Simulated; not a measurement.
# CdSe: response to strain

Base system: CdSe in the zinc blende structure (space group F-43m, No. 216).

```yaml
crystal:
  lattice:
    - [0.00000, 3.09821, 3.09821]
    - [3.09821, 0.00000, 3.09821]
    - [3.09821, 3.09821, 0.00000]
  atoms:
    - { symbol: Cd, position: [0.00000, 0.00000, 0.00000] }
    - { symbol: Se, position: [0.25000, 0.25000, 0.25000] }
```

Cartesian axes are those of the cell as printed.

Strains are applied to the cell and any free atomic positions relax; under biaxial strain the out-of-plane vector relaxes too.

All numbers come from Kohn–Sham DFT with the PBE functional, run with PAW and 420 eV plane waves, no spin-orbit coupling.

Candidates:
(a) biaxial strain +3.00 %, plane normal [001], relaxed out of plane
(b) biaxial strain −0.50 %, plane normal [001], relaxed out of plane
(c) biaxial strain −1.50 %, plane normal [001], relaxed out of plane
(d) biaxial strain −3.00 %, plane normal [001], relaxed out of plane
(e) biaxial strain +1.00 %, plane normal [001], relaxed out of plane

Notes on the quantities. in-plane stress: mean in-plane stress (compression positive).

Question: Order them by in-plane stress, highest first.

Answer: (d) biaxial strain −3.00 %, plane normal [001], relaxed out of plane (+1.3 GPa), (c) biaxial strain −1.50 %, plane normal [001], relaxed out of plane (+0.6 GPa), (b) biaxial strain −0.50 %, plane normal [001], relaxed out of plane (+0.2 GPa), (e) biaxial strain +1.00 %, plane normal [001], relaxed out of plane (-0.4 GPa), (a) biaxial strain +3.00 %, plane normal [001], relaxed out of plane (-1.2 GPa)

Stability against distortions was not tested.
